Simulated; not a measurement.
We look at the surface energy of the Pt(110) slab, the mean of its two faces. Reaction: 13 Pt (fcc) → cell A.

Cell A: a slab of Pt (fcc, Fm-3m) cut along (110), 13 atoms, rectangular cell of 3.97 × 2.81 Å (11.2 Å²), symmetry Pmmm within 0.02 Å, 16.6 Å thick under 16 Å of vacuum, in-plane vectors held at the crystal's; planes from bottom to top: Pt × 13; all atoms within 0.5 Å of the crystal's sites, in a cell too small to show a reconstruction; spin state with PBE: run without spin, k-point mesh 12×17×1.
```xyz
13
Lattice="3.9720 0.0000 0.0000 0.0000 2.8086 0.0000 0.0000 0.0000 32.8518" Properties=species:S:1:pos:R:3 pbc="T T T"
Pt     0.0000     0.0000     8.1341
Pt     1.9860     1.4043     9.3185
Pt     0.0000     0.0000    10.8403
Pt     1.9860     1.4043    12.2186
Pt     0.0000     0.0000    13.6163
Pt     1.9860     1.4043    15.0292
Pt     0.0000     0.0000    16.4259
Pt     1.9860     1.4043    17.8226
Pt     0.0000     0.0000    19.2354
Pt     1.9860     1.4043    20.6332
Pt     0.0000     0.0000    22.0114
Pt     1.9860     1.4043    23.5333
Pt     0.0000     0.0000    24.7177
```

Reference: Pt (fcc, Fm-3m), 1 atom in the cell, the relaxed perfect crystal repeated, atoms not moved again, k-point mesh 12×17×33 on the run's own vectors.

Computed with an electronic-structure code (plane waves, PAW), the program's default PAW set, cutoff 420 eV, 500 eV for r2SCAN. The structures are at rest with PBE, within the held lattices; other levels are single points on them. Neutral cells; Fermi-Dirac smearing of at most 0.10 eV in the solids, energies taken to zero width. The lattices are those relaxed with PBE, so at other levels the solids can be strained, which adds to the spread. A dispersion term (D3(BJ), or D4 for r2SCAN) was computed beside these levels and is taken off wherever the name lacks it. Nuclei at rest; no vibrational terms. The structures are the rest points that the relaxations reached, not proven lowest. Spin-orbit coupling is left out. Values are for these cell sizes.

### Question
What value does PBE give?

### Answer
1.89 J/m², for 13 Pt (fcc) → cell A.

### Question
What do the other levels give, and how wide is the spread?

### Answer
```json
[
 {"Functional": "r2SCAN", "value (J/m²)": "2.10", "less PBE": "0.21"}
]
```

The levels shown span 0.21 J/m², from PBE (1.89) to r2SCAN (2.10).

The program is a code for electronic structure.
